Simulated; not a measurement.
Start from K₃Sb (space group P6_3/mmc, No. 194; a = 6.015 Å, c = 10.677 Å). Axes: x lies along a and z along c of the hexagonal cell.

Structures relaxed with the program, PBEsol, PAW, cutoff 420 eV, spin-orbit coupling left out.

Base:

Simulated powder pattern, Mo Kα, λ = 0.71073 Å (kinematic, ideal powder, no thermal factors, no anomalous dispersion; the 8 strongest lines at most, above 2 %, up to 2θ = 40°):

```
2θ (°)  I/Imax (%)    hkl
------  ----------  -----
7.63            31  (002)
8.71            45  (101)
13.57          100  (110)
13.89           97  (103)
15.59           33  (112)
19.47           39  (203)
23.81           42  (213)
26.83           27  (116)
```

It is then changed as follows: biaxial strain −3.00 %, plane normal [001], relaxed out of plane (Cartesian); in-plane vectors clamped, the third vector and the atoms free.

After the change:

Simulated powder pattern, Mo Kα, λ = 0.71073 Å (kinematic, ideal powder, no thermal factors, no anomalous dispersion; the 8 strongest lines at most, above 2 %, up to 2θ = 40°):

```
2θ (°)  I/Imax (%)    hkl
------  ----------  -----
7.56            33  (002)
8.91            44  (101)
13.94          100  (103)
13.99           96  (110)
15.92           33  (112)
19.80           38  (203)
24.33           41  (213)
26.87           28  (116)
```

The indices refer to the base's conventional cell; one index is shown for lines that coincide.

Whether these cells are dynamically stable was not tested.
